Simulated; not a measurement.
Reference: Cs2AgBiBr6 (Fm-3m), PBEsol, rigid bands (plane waves, PAW, scalar-relativistic); axes and stresses refer to this cell.

```
AgBiCs2Br6
1.0
    0.00000     5.59353     5.59353
    5.59353     0.00000     5.59353
    5.59353     5.59353     0.00000
Cs Ag Bi Br
2 1 1 6
Direct
  0.75000   0.75000   0.75000
  0.25000   0.25000   0.25000
  0.50000   0.50000   0.50000
  0.00000   0.00000   0.00000
  0.74607   0.25393   0.25393
  0.25393   0.74607   0.74607
  0.25393   0.74607   0.25393
  0.74607   0.25393   0.74607
  0.25393   0.25393   0.74607
  0.74607   0.74607   0.25393
```

The hole conductivity mass comes out as 0.39 mₑ, the Seebeck coefficient, n-type 1e19 cm⁻³ is -256 μV/K and the electron conductivity mass is 0.28 mₑ.

Question: After one change the values are hole conductivity mass 0.26 mₑ; Seebeck coefficient, n-type 1e19 cm⁻³ -254 μV/K; electron conductivity mass 0.27 mₑ. Name the change that produced these shifts.
A. hydrostatic pressure 10 GPa
B. hydrostatic pressure 2 GPa
C. hydrostatic pressure 5 GPa

Answer: A, hydrostatic pressure 10 GPa

Masses are for dilute carriers at 300 K, harmonic means over directions unless an axis is named. Seebeck coefficients are for the stated density at 300 K, with one relaxation time for all states and whether or not that doping can be reached. Spin-orbit coupling is left out unless a row names it; without it the gap and masses of crystals with these elements can be far off. Stresses and pressures are the targets of the relaxation.  The structure type is held under load, also where the real crystal would transform.

Formula and space group known from diffraction (Crystallography Open Database), not checked to be the room-temperature form: Cs2AgBiBr6 (Fm-3m).
